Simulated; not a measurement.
Starting structure for the (111) surface of rock-salt HfN in its 1x1 cell (cut with top plane N, bottom plane N), outermost plane spacing 1.31 Å in the ideal cut (one of several cuts of this face), with 1 N a cell over the bulk's ratio.

```
CELL_PARAMETERS angstrom
      3.21568     0.00000     0.00000
     -1.60784     2.78486     0.00000
      0.00000     0.00000    27.00000
ATOMIC_POSITIONS crystal
  N  0.66667 0.33333 0.30551
  Hf 0.33333 0.66667 0.35413
  N  0.00000 0.00000 0.40276
  Hf 0.66667 0.33333 0.45138
  N  0.33333 0.66667 0.50000
  Hf 0.00000 0.00000 0.54862
  N  0.66667 0.33333 0.59724
  Hf 0.33333 0.66667 0.64587
  N  0.00000 0.00000 0.69449
```

These are PBE (plane waves to 420 eV, PAW) values and carry that method's errors.

Set-up: 9 atoms, Hf4N5, 10.5 Å thick at the start; mesh 13x13x1; 0.1 eV smearing; dipole correction on; all atoms relaxed; symmetry of the start imposed; no spin, no spin-orbit, no U.

Problem. Which atoms move most when this structure relaxes, how far, and what energy is gained?

Solution. the energy falls by 3.80 eV. Moves over a fifth of the largest (Å, atoms counted from 1):

| atom | Δx | Δy | Δz |
|---|---|---|---|
| N1 | 0.00 | 0.00 | 0.27 |
| Hf2 | 0.00 | 0.00 | -0.27 |
| Hf8 | 0.00 | 0.00 | 0.27 |
| N9 | 0.00 | 0.00 | -0.27 |
| N3 | 0.00 | 0.00 | 0.09 |
| N7 | 0.00 | 0.00 | -0.09 |

Path of the relaxation:

```json
[
 {"step": "1", "E − E_final (eV)": "3.796", "largest force component (eV/Å)": "6.639"},
 {"step": "2", "E − E_final (eV)": "0.631", "largest force component (eV/Å)": "2.705"},
 {"step": "3", "E − E_final (eV)": "0.315", "largest force component (eV/Å)": "2.084"},
 {"step": "4", "E − E_final (eV)": "0.016", "largest force component (eV/Å)": "0.525"},
 {"step": "5", "E − E_final (eV)": "0.013", "largest force component (eV/Å)": "0.343"},
 {"step": "6", "E − E_final (eV)": "0.000", "largest force component (eV/Å)": "0.015"},
 {"step": "7", "E − E_final (eV)": "0.000", "largest force component (eV/Å)": "0.014"}
]
```
